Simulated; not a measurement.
ZnS under load (space group I-4m2), PBEsol with spin-orbit coupling, rigid bands. Condition of this run: uniaxial stress zz = -1 GPa (compression positive) (the target of the relaxation). Band gap 2.02 eV, N_c = 1.88e18 cm⁻³ and N_v = 2.83e19 cm⁻³ at 300 K, conductivity masses along z (a = (0.00, 2.66, 2.72) Å; b = (2.66, 0.00, 2.72) Å; c = (2.66, 2.66, 0.00) Å) of 0.179 mₑ (electrons) and 0.851 mₑ (holes). Take k_BT = 0.02585 eV.

A film of it is 5 nm thick, with its normal along the direction named. Estimate the confinement energies in an infinite well.

ħ²π²/(2m t²) = 0.376 eV·nm²/(m/mₑ × t²) gives 84.0 meV for electrons and 17.7 meV for holes, so the gap would widen to about 2.12 eV. Finite barriers and nonparabolic bands lower this, and with several valleys or bands the heaviest mass along the normal sets the lowest level, not this average.

Find the intrinsic carrier density and the intrinsic Fermi level.

n_i = √(N_c N_v) exp(−E_g/2k_BT) = 7.29e18 × exp(−39.07) = 7.8e1 cm⁻³. The level lies (k_BT/2) ln(N_v/N_c) = 35 meV from mid-gap (positive towards the conduction band). Each 0.1 eV added to the gap lowers n_i by a factor of 6.9.

What built-in voltage has an abrupt junction with N_A = 1e17 and N_D = 1e17 cm⁻³, all dopants ionised?

V_bi = E_g/e − (k_BT/e) ln(N_c N_v/(N_A N_D)) = 2.02 − 0.02585 × 8.58 = 1.80 V, for the computed gap.

Rigid bands with the computed gap; masses take one relaxation time for all states.
